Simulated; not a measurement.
Levels about the gap of amorphous titania (Ti36O72) (108 atoms in a cell of 1277 Å³, 3.74 g/cm³; zone centre alone, so wide bands show as single levels with stretches between that a denser mesh fills), at the geometry that PBE relaxed, where it gives 2.3 GPa on a denser mesh. The participation number counts the atoms over which a state spreads; weights are charges in smoothed Voronoi cells. The levels come from a single point, so bond lengths are those of that geometry. Method of the levels: PBE, scalar-relativistic without spin-orbit coupling. Sampling: the zone centre alone; Fermi-Dirac width 0.02 eV; no spin polarisation. At PBE the levels at both edges of the gap are localised (band-tail or defect states), and the nearest spread-out levels lie 2.8 eV apart at the zone centre.

A CHGNet melt-quench gave the starting glass, which DFT then relaxed. O atoms were pushed apart under 1.9 Å during the dynamics, to hinder bonds among them. The hot cell started wider than the set density and was brought back towards it in steps. It is the lowest in DFT energy of 4 quenches. It is a model cell: composition and starting density were chosen by hand, and all elements were melted together. No dispersion term was used. A short ab initio anneal came between quench and relaxation. Its density started from a set value of 3.74 and ended at 3.74 g/cm³. The quench (nominally 99 K/ps over its main leg) was far faster than any real one, so the model tends to hold more defects than a real film. A cell of this size samples the disorder only roughly. The volume was held where the preparation left it and the shape relaxed, at a PBE pressure of 2.3 GPa. Stress components on the final sampling reach 2.3 GPa.

```
E - E(highest filled), eV  filling  participation number        largest on  weight O  weight Ti
-------------------------  -------  --------------------  ----------------  --------  ---------
-0.36                       filled                  26.2   O, 3 neighbours      0.92       0.08
-0.34                       filled                  20.5   O, 3 neighbours      0.93       0.07
-0.32                       filled                  38.8   O, 3 neighbours      0.92       0.08
-0.27                       filled                  15.1   O, 3 neighbours      0.93       0.07
-0.24                       filled                   5.5   O, 1 neighbours      0.90       0.10
-0.06                       filled                   9.8   O, 3 neighbours      0.90       0.10
0.00                        filled                   7.0   O, 3 neighbours      0.90       0.10
2.43                         empty                   9.4  Ti, 6 neighbours      0.19       0.81
2.51                         empty                  19.5  Ti, 6 neighbours      0.19       0.81
2.52                         empty                  19.3  Ti, 6 neighbours      0.20       0.80
2.55                         empty                  18.5  Ti, 6 neighbours      0.19       0.81
2.58                         empty                  24.1  Ti, 6 neighbours      0.17       0.83
2.61                         empty                  18.9  Ti, 6 neighbours      0.18       0.82
2.64                         empty                  18.2  Ti, 6 neighbours      0.18       0.82
```

Most localised among these is the filled level at -0.24 eV, on a O atom, which has 1 neighbours (Ti 1.65 Å).
